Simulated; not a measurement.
CrO2, pressure series

The parent structure is CrO₂ in the rutile structure (space group P4_2/mnm, No. 136; a = 4.392 Å, c = 2.888 Å; ferromagnetic).

Cell and atoms are relaxed at each pressure.

All numbers come from PBEsol, scalar-relativistic without spin-orbit coupling.

Notes on the quantities. enthalpy: H = E + PV relative to the base's energy.

```csv
case,largest site moment,enthalpy,lattice parameter a
base,1.70 μB,–,4.392 Å
pressure −2 GPa,1.71 μB,-0.12 eV/atom,4.406 Å
pressure −1 GPa,1.70 μB,-0.06 eV/atom,4.399 Å
pressure 1.8 GPa,1.69 μB,+0.10 eV/atom,4.381 Å
pressure 4.2 GPa,1.68 μB,+0.24 eV/atom,4.366 Å
pressure 9 GPa,1.66 μB,+0.51 eV/atom,4.338 Å
pressure 18 GPa,1.63 μB,+1.01 eV/atom,4.292 Å
pressure 30 GPa,1.60 μB,+1.65 eV/atom,4.239 Å
pressure 45 GPa,1.56 μB,+2.43 eV/atom,4.183 Å
pressure 60 GPa,1.53 μB,+3.18 eV/atom,4.134 Å
```

Load acts through the strain it causes; cell and atoms are relaxed under it. Whether these cells are dynamically stable was not tested. The rutile symmetry was kept at every pressure and no other phases were tried, though CrO₂ is known to distort to the orthorhombic CaCl₂ type under pressure. No Hubbard U is applied and the magnetic state is the run's own (CrO2 ferromagnetic); other magnetic orders, such as the antiferromagnetic one that fits in the same two-Cr cell, were not tried.
